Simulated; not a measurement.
A bare LiF wire along [100], square section, 32 atoms a period, relaxed period 3.855 Å, atoms relaxed at each strain.

```tsv
strain	energy (meV a period)	axial force (nN)
-0.015	+26.3	-1.56
+0.015	+24.1	+1.31
```

All values below come from PBE (plane waves to 420 eV, PAW). Mesh 1×1×8. No spin polarisation. One-dimensional cell, images about 11 Å apart. An idealised model, cut from the bulk lattice. Only distortions within the start's symmetry and period were free. Buckling under compression is shut out by symmetry and the short period. Energies are free energies at a Fermi–Dirac width of 0.02 eV, from the unstrained cell.

Largest distance between nuclei across the axis 8.6 Å.

### Question
Work out the axial stiffness dF/dε in two ways, and what it means for a modulus.

### Answer
From the forces: (+1.31 − (-1.56))/0.030 = 95.7 nN. From the energies: (E₊ + E₋)/(ε² c) = 0.0504 eV/(0.015² × 3.855 Å) = 58.11 eV/Å = 93.1 nN. The two agree to within 3 %. A modulus needs an area, which is a convention at this size: a disc as wide as the nuclei (8.6 Å) gives 165 GPa, one 2.5 Å wider 99 GPa.
